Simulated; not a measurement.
## rock-salt TaN (1 1 1) on corundum (0 0 1), 1 Al added to 3 surface sites at each interface (film strained to the substrate, started from cuts of the bulks and a machine-learned relaxation)

A periodic stack without vacuum, rock-salt TaN (1 1 1) on corundum (0 0 1), 1 Al added to 3 surface sites at each interface (film strained to the substrate, started from cuts of the bulks and a machine-learned relaxation): substrate slab Al36O54, film N28Ta28Al2, surface cells [[-1, 1], [-2, -1]] and [[-3, 2], [-2, -1]], film strained by +0.8 and +0.8 %, outermost planes Al/Al and N/Ta as cut, which need not be the usual terminations and can put a slab off its formula.

The start was prepared with a machine-learned potential, and the result is one local minimum, with the in-plane cell held and forces under 0.04 eV/Å; the film can end far from its bulk form.

Calculation: PBE (plane waves to 420 eV, PAW). Scalar-relativistic, without spin–orbit coupling; the runs are not spin-polarised; PBE gaps are too small against experiment. Its k-point mesh 4×4×1, Fermi–Dirac width 0.05 eV.

The interface area is 60.1 Å². The period is 25.47 Å and the gaps between the outermost planes at the two interfaces is 0.58 and 0.30 Å. The Al–Ta contacts across the interfaces within 1.22 times the sum of covalent radii is 13, mean 3.22 Å, the Al–O contacts across the interfaces within 1.22 times the sum of covalent radii comes out as 6, mean 1.91 Å and the Al–Al contacts across the interfaces within 1.22 times the sum of covalent radii is 5, mean 2.80 Å. The Al–N contacts across the interfaces within 1.22 times the sum of covalent radii is 2, mean 1.95 Å.

```xyz
148
Lattice="8.3262 0.0004 0.2174 4.1635 7.2133 0.0792 -2.0165 -2.1227 25.4355" Properties=species:S:1:pos:R:3 pbc="T T T"
Al     8.4913     4.3433     2.6211
Al     4.1863     1.8282     2.3781
Al     0.1674    -0.4876     2.1187
Al     7.2446     1.7670     0.2850
Al     3.0018    -0.4028     0.3538
Al     3.0813     4.2591     0.4006
Al     1.5348     1.9048     1.8904
Al     5.7230    -0.4632     2.0138
Al     5.7616     4.3397     1.9401
Al     7.0340     1.8800     4.1680
Al     2.8488    -0.5043     4.1149
Al     2.9085     4.3165     4.0433
O      5.8064     2.9808     0.4869
O      1.5239     0.2979     1.0535
O      9.8276     5.0364     1.2778
O      8.5240     2.8201     1.1521
O      4.3887     0.4158     1.1546
O      4.4192     5.1942     1.0985
O      8.5529     1.1715     3.3675
O      8.5665     5.9829     3.4298
O      4.4442     3.5212     3.2164
O      2.7595     1.1577     3.3047
O     11.1234     5.9838     3.4180
O      6.9539     3.5412     3.2738
O      9.8156     3.3870     3.4569
O      5.6421     1.0165     3.2994
O      5.6906     5.7686     3.2838
O      3.0277     2.6544     1.1769
O      7.1545     0.2733     1.1990
O      7.3181     5.1031     1.1942
Al     6.9638     1.9107     6.8656
Al     2.8125    -0.4942     6.7879
Al     2.7967     4.3133     6.7416
Al     1.4586     1.8984     4.5507
Al     5.6403    -0.5123     4.6692
Al     5.6416     4.3089     4.6127
Al     8.3748     4.3129     6.4261
Al     4.2082     1.9127     6.2372
Al     0.0355    -0.5018     6.1987
Al     1.3392     1.8950     8.4244
Al     5.5706    -0.4887     8.5890
Al     5.5297     4.3686     8.4967
O      8.2670     2.6471     5.5700
O      4.1156     0.2280     5.4815
O      4.1187     5.0362     5.4200
O      6.9965     0.4353     5.5299
O      7.0050     5.2260     5.5301
O      2.8428     2.8467     5.4098
O      7.0353     3.5661     7.7478
O      2.8850     1.1962     7.5923
O     11.2277     5.9768     7.8073
O      9.6078     3.5733     7.7963
O      5.4446     1.1614     7.6789
O      5.4407     5.9947     7.6409
O      8.3176     0.9819     7.7476
O      8.3359     5.7952     7.7831
O      4.1907     3.3853     7.6250
O      5.7360     2.6480     5.4830
O      1.5582     0.2335     5.4096
O      9.8955     5.0479     5.6142
Al     1.3124     1.9086    11.0681
Al     5.5094    -0.5979    11.3182
Al     5.4691     4.3750    11.1898
Al     8.2737     4.3152     9.1197
Al     4.1282     1.8898     8.8403
Al    -0.0106    -0.4657     8.8971
Al     6.8983     1.8568    10.9908
Al     2.6835    -0.5219    10.9100
Al     2.7351     4.3525    10.6105
Al     8.0749     4.2201    12.7870
Al     4.1652     1.8435    11.4797
Al    -0.0123    -0.3338    12.6573
O      2.6695     2.6725     9.8168
O      6.7993     0.2078     9.9305
O      6.7384     5.0471     9.8782
O      1.3628     0.4430     9.7304
O      9.6880     5.2412     9.9874
O      5.3524     2.7074    10.0190
O      5.5858     1.0256    12.0489
O      1.3280    -1.2582    11.9633
O      9.7260     3.5834    12.2646
O      8.2171     1.2143    12.0859
O      4.0208    -1.3512    12.0194
O      3.9356     3.5665    12.0022
O      6.7403     3.4250    12.0041
O      2.6642     1.0584    11.9126
O     11.0958     5.7728    12.3126
O      8.4034     2.6671     9.9663
O      4.1846     0.3091     9.9162
O      4.2274     5.0433     9.7908
N     10.1627     5.4299    14.8402
N      7.1260     6.5992    14.9059
N      7.7895     3.5829    14.6049
N      4.6331     4.4953    14.6949
N      5.3429     1.4310    14.8014
N      2.4007     2.5845    14.6305
N     -0.0140     0.2839    14.5003
N      7.0425     1.8296    16.8905
N      4.1088     2.7025    17.0909
N      4.6414    -0.2113    17.1023
N      1.7678     0.8106    16.9611
N      6.5249     4.6283    17.0139
N      3.5334     6.0886    17.0733
N      9.3125     3.7720    17.1500
N      8.2107     5.1960    19.6063
N      5.1534     6.3533    19.5580
N      5.7684     3.1804    19.6377
N      2.9162     4.2486    19.5945
N      3.4585     1.0882    19.4975
N      0.6346     2.0951    19.6561
N      6.2996     0.0363    19.6353
N      5.1460     1.4820    22.1598
N      2.2819     2.5326    22.0664
N      2.9698    -0.0488    22.6845
N     -0.0550     0.5346    22.0456
N      4.4203     4.6005    22.0087
N      9.9123     5.5904    22.2110
N      7.5267     3.4874    22.1126
Ta     6.4775    -0.0390    15.7873
Ta     3.5301     1.1550    15.4816
Ta     8.3443     5.2589    15.9150
Ta     5.3268     6.1602    15.8285
Ta     5.9811     3.2479    15.4493
Ta     2.9398     4.2006    16.0351
Ta     8.8760     2.0136    15.7751
Ta     7.6478     3.2949    18.3920
Ta     4.6885     4.5819    18.2148
Ta     5.4019     1.4815    18.2444
Ta     2.1967     2.5485    18.2211
Ta     2.7891    -0.7346    18.1393
Ta    -0.1237     0.6190    18.1860
Ta    10.0514     5.5028    18.3573
Ta     4.4198    -0.2924    20.9510
Ta     1.8024     0.6355    20.9248
Ta     6.3923     4.9576    20.8459
Ta     3.4048     6.0743    20.8400
Ta     4.0167     2.7563    20.9223
Ta     9.3502     3.9019    20.9933
Ta     7.0566     1.7748    20.8679
Ta     5.6932     3.3622    23.2171
Ta     2.7641     4.2710    23.3339
Ta     3.5054     1.4672    23.9771
Ta     0.4706     2.2666    23.1219
Ta     1.0581    -0.9834    23.0831
Ta     6.3746     0.1289    23.1801
Ta     8.0364     5.2730    23.2201
Al     2.6996     4.1667    13.2881
Al     6.6399     2.1782    25.4421
```
